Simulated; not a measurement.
Take Li in the bcc (W type) structure (space group Im-3m, No. 229; a = 3.435 Å) as the base.

(Cell as relaxed with PBE.)

Levels (PAW): PBE (420 eV, scalar-relativistic without spin-orbit coupling); r2SCAN (500 eV, scalar-relativistic without spin-orbit coupling).

Each level relaxes its own structure.

```csv
base,PBE,r2SCAN
volume per atom,20.27 Å³,21.03 Å³
lattice parameter a,3.435 Å,3.477 Å
band gap,zero,zero
```

Now apply this change: a fraction x = 0.5 of the Li sites is given to Na, ordered in a cell of 4 atoms (starting symmetry Imma) and fully relaxed.

```tsv
quantity	PBE	r2SCAN
volume per atom	28.48 Å³	?
mixing energy (to 0.01 eV only: unlike meshes or grids)	+0.05 eV/atom	?
```

Predict the r2SCAN column.


- volume per atom, r2SCAN: 29.28 Å³
- mixing energy (to 0.01 eV only: unlike meshes or grids), r2SCAN: +0.04 eV/atom

PBE's volume per atom lies 0.80 Å³ below r2SCAN's (2.7 %). Neither level is exact; r2SCAN is the comparison here, not a measurement.

Each cell is one ordered arrangement of few atoms, which overstates ordering effects compared with a random alloy. No phonon test of stability was made.
